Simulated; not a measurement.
We look at the strain energy of Ge, cell A over cell B. The value is E(A) − E(B), in meV per atom.

A: diamond Ge strained so that its symmetry falls to Imma (not the high-pressure Imma phase), 4 atoms in the cell: lattice held at the given values, k-point mesh 5×7×8 on the run's own vectors.
```
CELL_PARAMETERS angstrom
      5.87700     0.00000     0.00000
      0.00000     4.15567     0.00000
      0.00000     0.00000     3.85172
ATOMIC_POSITIONS crystal
  Ge 0.00537 0.00000 0.00000
  Ge 0.24463 0.50000 0.00000
  Ge 0.50537 0.50000 0.50000
  Ge 0.74463 0.00000 0.50000
```

B: Ge (diamond, Fd-3m), 2 atoms in the cell, k-point mesh 10×10×10 on the run's own vectors.
```
CELL_PARAMETERS angstrom
      0.00000     2.87995     2.87995
      2.87995     0.00000     2.87995
      2.87995     2.87995     0.00000
ATOMIC_POSITIONS crystal
  Ge 0.50000 0.50000 0.50000
  Ge 0.75000 0.75000 0.75000
```

All numbers come from an electronic-structure code, plane waves with PAW, the program's default PAW set, cutoff 420 eV, 500 eV for r2SCAN. The structures are at rest with PBE, within the held lattices; other levels are single points on them. HSE06 runs on coarser k-point meshes, mended by the PBE difference between the two meshes. Neutral cells; Fermi-Dirac smearing of at most 0.05 eV in the solids, energies taken to zero width. The lattices are those relaxed with PBE or held as stated, so at other levels the solids can be strained, which adds to the spread. A dispersion term (D3(BJ), or D4 for r2SCAN) was computed beside these levels and is taken off wherever the name lacks it. Nuclei at rest; no vibrational terms.

### Question
Estimate the value that PBE returns for this input.

### Answer
31 meV/atom for A less B, so Ge (diamond, Fd-3m) (B) lies lower.

### Question
List the value at the remaining levels and say how far they part.

### Answer
```tsv
Level	value (meV/atom)	less PBE
r2SCAN	29	-2
HSE06	33	2
```

The levels span only 4 meV/atom, too little to tell them apart.
